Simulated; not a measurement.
Consider a 16-atom cell of (Al,In)As started in the zinc blende structure, site fractions Al 0.375, In 0.625, short-range order -0.24 in the first shell of the mixed sites (0 is random, a negative value favours unlike neighbours), space group I-4m2 at the end, an ordered arrangement that its symmetry holds. Its start:

```yaml
crystal:
  lattice:
    - [0.00000, 6.01445, 6.01445]
    - [6.01456, 0.00000, 6.01445]
    - [6.01456, 6.01445, 0.00000]
  atoms:
    - { symbol: Al, position: [0.99596, 0.00404, 0.00404] }
    - { symbol: In, position: [0.99677, 0.00323, 0.49677] }
    - { symbol: In, position: [0.99677, 0.49677, 0.00323] }
    - { symbol: In, position: [0.00000, 0.50000, 0.50000] }
    - { symbol: Al, position: [0.50000, 0.00000, 0.00000] }
    - { symbol: In, position: [0.50323, 0.00323, 0.49677] }
    - { symbol: In, position: [0.50323, 0.49677, 0.00323] }
    - { symbol: Al, position: [0.50404, 0.49596, 0.49596] }
    - { symbol: As, position: [0.13834, 0.11247, 0.11247] }
    - { symbol: As, position: [0.11918, 0.11733, 0.64430] }
    - { symbol: As, position: [0.11918, 0.64430, 0.11733] }
    - { symbol: As, position: [0.14430, 0.61918, 0.61918] }
    - { symbol: As, position: [0.63671, 0.11247, 0.11247] }
    - { symbol: As, position: [0.61247, 0.13671, 0.63835] }
    - { symbol: As, position: [0.61247, 0.63835, 0.13671] }
    - { symbol: As, position: [0.61733, 0.61918, 0.61918] }
```

The mixing enthalpy is taken against the end members in the zinc blende type, relaxed in the same cell and mesh.

Levels used, each named beside its values: PBE (plane waves to 420 eV, PAW); HSE06 (plane waves to 420 eV, PAW). Geometries and values that name no level are of the first. No spin–orbit coupling; PBE gaps are too small against experiment. Its k-point mesh 4×4×4, Fermi–Dirac width 0.01 eV. HSE06 ran on meshes of its own (3×3×3); its edges and gaps are taken over the mesh and over extra points off it, mostly where PBE has its edges.

```json
[
 {"end member": "AlAs", "weight": "0.375", "volume per atom (Å³)": "23.52", "PBE gap (eV)": "1.51"},
 {"end member": "InAs", "weight": "0.625", "volume per atom (Å³)": "29.65", "PBE gap (eV)": "0.00"}
]
```

**Question.** Predict the alloy's volume, bond lengths, mixing enthalpy and gap.

**Answer.** volume per atom: 27.09 Å³
As–In bonds: 2.657 Å on average, from 2.642 to 2.675 (20)
Al–As bonds: 2.514 Å on average, from 2.487 to 2.529 (12)
mixing enthalpy per site of the mixed sublattice: 35 meV
departure of the mean lattice parameter from Vegard's line: -0.2 %
PBE gap over the mesh and listed points off it: 0.23 eV
HSE06 gap (3×3×3 mesh): 0.96 eV
